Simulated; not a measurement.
Starting geometry of a relaxation of a model of amorphous Ge18Se42, as a machine-learned potential (CHGNet) left it. It is a model cell: composition and starting density were chosen by hand, and all elements were melted together.

```
CELL_PARAMETERS angstrom
     12.15533     0.00000     0.00000
      0.00000    12.15533     0.00000
      0.00000     0.00000    12.15533
ATOMIC_POSITIONS crystal
  Ge 0.21851 0.51800 0.47510
  Ge 0.25706 0.00012 0.40131
  Ge 0.59004 0.10630 0.54646
  Ge 0.62610 0.22883 0.83438
  Ge 0.49829 0.71862 0.12586
  Ge 0.52907 0.56413 0.34889
  Ge 0.58406 0.67141 0.64945
  Ge 0.30411 0.22849 0.18770
  Ge 0.88854 0.38855 0.89102
  Ge 0.33733 0.64908 0.85756
  Ge 0.37410 0.24784 0.63239
  Ge 0.44571 0.02557 0.15347
  Ge 0.87615 0.12912 0.65068
  Ge 0.98404 0.98537 0.19123
  Ge 0.86252 0.81164 0.71366
  Ge 0.06706 0.79566 0.34788
  Ge 0.86092 0.10001 0.96551
  Ge 0.08283 0.63353 0.86128
  Se 0.87441 0.44661 0.69949
  Se 0.65475 0.47195 0.22400
  Se 0.03445 0.48476 0.38557
  Se 0.66111 0.61148 0.82452
  Se 0.20444 0.77955 0.92613
  Se 0.00588 0.67650 0.68322
  Se 0.44265 0.96179 0.34564
  Se 0.27104 0.41944 0.14205
  Se 0.97675 0.97537 0.73730
  Se 0.95615 0.93072 0.00392
  Se 0.88671 0.04823 0.46619
  Se 0.53600 0.89211 0.03866
  Se 0.40316 0.70938 0.30088
  Se 0.68524 0.66221 0.20049
  Se 0.69804 0.04674 0.86359
  Se 0.50649 0.21029 0.18290
  Se 0.14986 0.86572 0.51070
  Se 0.76991 0.76086 0.88259
  Se 0.46302 0.57420 0.99463
  Se 0.39201 0.71452 0.67459
  Se 0.95757 0.54658 0.98915
  Se 0.58683 0.51272 0.53087
  Se 0.35190 0.43534 0.32572
  Se 0.79491 0.15193 0.14839
  Se 0.00227 0.22844 0.90988
  Se 0.21267 0.35894 0.61462
  Se 0.96956 0.30417 0.60619
  Se 0.27923 0.08535 0.05435
  Se 0.70549 0.04737 0.39551
  Se 0.11735 0.61267 0.26725
  Se 0.71856 0.79972 0.57650
  Se 0.97086 0.18449 0.22812
  Se 0.17293 0.90996 0.21885
  Se 0.43274 0.26793 0.82348
  Se 0.48803 0.97807 0.66046
  Se 0.70322 0.36212 0.95870
  Se 0.21835 0.49010 0.83319
  Se 0.69471 0.25205 0.64556
  Se 0.48381 0.25339 0.46899
  Se 0.30976 0.05185 0.62381
  Se 0.20529 0.18456 0.35828
  Se 0.88240 0.84405 0.29340
```

Method: PBE-D3(BJ), scalar-relativistic without spin-orbit coupling, PAW (unnamed code default set, large-core Se) (plane waves to 420 eV). Sampling: one k-point at (1/4, 1/4, 1/4); Fermi-Dirac width 0.05 eV; no spin polarisation. The cell may change its volume and shape.

Cut-offs for bonds: Ge-Ge 2.85 Å, Ge-Se 2.92 Å, Se-Se 2.76 Å.

Question: What does the relaxation do?

Answer: The energy falls by 76 meV/atom in 31 steps, and the largest force component goes from 1.07 to 0.026 eV/Å. The run converged. The volume changes by -1.8 %, to 1763.0 Å³ (the energy change holds a step of up to some meV/atom where a fresh plane-wave basis is taken at the new cell). The cell doesn't stay cubic: its vectors become (12.83, -0.54, -0.46), (-0.54, 12.62, -0.11) and (-0.46, -0.11, 10.92) Å, a strong distortion that a small model cell of a glass allows when its shape is free. Stress components of up to 0.1 GPa stay. Mean coordination at one set of cut-offs (metal atoms count anions alone where O, N, F or Cl are present): Ge 4.06 to 4.00, Se 2.12 to 2.10.

Question: How do the atoms move (Å, apart from the cell's own change and a common shift)?

Answer: 
| atom | dx | dy | dz |
|---|---|---|---|
| Se44 | -0.22 | -1.04 | 0.30 |
| Ge1 | 0.11 | -0.85 | 0.66 |
| Se29 | -0.97 | -0.21 | 0.43 |
| Se26 | 0.17 | -0.77 | -0.64 |
| Se55 | -0.27 | 0.51 | -0.79 |
| Se24 | -0.77 | 0.05 | -0.59 |
| Se20 | -0.89 | 0.01 | -0.29 |
| Se50 | 0.60 | -0.50 | 0.45 |
| Se19 | 0.76 | -0.20 | -0.38 |
| Ge6 | -0.75 | -0.43 | -0.02 |
| Se37 | -0.77 | 0.30 | 0.01 |
| Se47 | -0.42 | 0.65 | -0.26 |
| Se40 | -0.75 | -0.12 | 0.31 |
| Se52 | 0.59 | 0.47 | 0.29 |
| Se58 | 0.51 | -0.06 | 0.63 |
| Se41 | -0.71 | -0.03 | -0.36 |
| Se46 | 0.17 | -0.73 | -0.23 |
| Se38 | 0.33 | 0.70 | 0.03 |
| Se23 | -0.23 | 0.29 | -0.64 |
| Se54 | 0.67 | 0.24 | 0.14 |
| Se53 | 0.51 | 0.47 | 0.18 |
| Ge18 | -0.20 | 0.23 | -0.64 |
| Se42 | 0.47 | 0.06 | 0.52 |
| Ge8 | 0.24 | -0.51 | -0.35 |
| Se51 | -0.24 | -0.59 | -0.09 |
| Ge3 | -0.07 | 0.62 | -0.10 |
| Se48 | 0.09 | 0.07 | 0.62 |
| Ge10 | -0.22 | 0.46 | -0.34 |
| Se45 | 0.06 | -0.34 | -0.51 |
| Se35 | 0.17 | 0.48 | 0.30 |
| Se31 | 0.53 | 0.01 | 0.25 |
| Se56 | 0.20 | 0.52 | -0.17 |
| Ge4 | 0.37 | 0.40 | -0.04 |
| Se39 | 0.45 | 0.27 | -0.15 |
| Ge13 | -0.27 | 0.24 | 0.37 |
| Se21 | 0.20 | -0.25 | 0.41 |
| Ge16 | -0.07 | -0.18 | 0.47 |
| Se59 | 0.33 | -0.35 | -0.16 |
| Se49 | -0.41 | 0.16 | -0.23 |
| Ge17 | 0.13 | 0.36 | 0.30 |
| Se33 | 0.06 | 0.45 | 0.13 |
| Ge9 | 0.45 | 0.12 | -0.10 |
| Ge2 | -0.01 | -0.35 | -0.32 |
| Se57 | -0.44 | 0.11 | 0.08 |
| Se28 | -0.04 | 0.40 | -0.23 |
| Se27 | -0.18 | -0.12 | -0.38 |
| Se32 | -0.07 | -0.32 | -0.29 |
| Ge11 | -0.01 | -0.08 | 0.40 |
| Se43 | 0.18 | 0.24 | 0.26 |
| Se30 | 0.33 | 0.00 | 0.14 |
| Ge15 | -0.31 | 0.07 | -0.12 |
| Ge14 | 0.09 | -0.30 | 0.11 |
| Se60 | 0.12 | -0.16 | 0.24 |
| Ge12 | 0.08 | -0.29 | 0.03 |
| Se34 | 0.05 | -0.28 | -0.06 |
| Se25 | -0.09 | -0.11 | 0.24 |
| Ge5 | 0.24 | -0.01 | 0.01 |
| Se36 | 0.04 | 0.16 | 0.16 |
| Se22 | 0.16 | 0.02 | 0.01 |
| Ge7 | -0.09 | 0.05 | 0.00 |
